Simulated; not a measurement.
## CdSe under a change: uniaxial strain ε_zz = +2.00 %

Base system: CdSe in the zinc blende structure (space group F-43m, No. 216; a = 6.1964 Å). Axes: x, y, z lie along the cube axes.

Perturbation: uniaxial strain ε_zz = +2.00 %, all other strain components held at zero, atoms relaxed at fixed cell.

Level of theory: PBE (PAW, no spin-orbit coupling). Settings: 9×9×9 k-points, 0.05 eV Fermi–Dirac smearing.

| quantity | base | changed | shift |
|---|---|---|---|
| volume per atom | 29.74 Å³ | 30.33 Å³ | +0.59 Å³ |
| shortest interatomic distance | 2.683 Å | 2.701 Å | +0.018 Å |
| energy relative to the base (free energy F) | 0 meV/atom | +2.1 meV/atom | +2.1 meV/atom |
| pressure (mean of the normal stresses, compression positive) | -0.01 GPa | -0.86 GPa | -0.85 GPa |
| band gap | 0.49 eV | 0.43 eV | -0.06 eV |
| gap character | direct at Γ | direct at Γ | – |
| electron mass | 0.052 mₑ (at Γ) | 0.052 mₑ along z, 0.047 mₑ across (at Γ) | – |
| valence-band top at Γ (three highest levels, from the VBM) | 0.00, 0.00, 0.00 eV | 0.00, 0.00, -0.06 eV | – |
| stress (xx, yy, zz, yz, xz, xy; compression positive) | – | (-0.74, -0.74, -1.11, 0.00, 0.00, 0.00) GPa | – |

Final structure:

```xyz
2
Lattice="0.0000 3.0982 3.1602 3.0982 0.0000 3.1602 3.0982 3.0982 0.0000" Properties=species:S:1:pos:R:3 pbc="T T T"
Cd     0.0000     0.0000     0.0000
Se     1.5491     1.5491     1.5801
```

Cost of the whole job for the changed cell (relaxation, final SCF and bands): very roughly 30 core-seconds.

Effective masses come from finite differences of ±0.01 Å⁻¹. Whether these cells are dynamically stable was not tested. k-point labels follow each cell's own Brillouin zone.
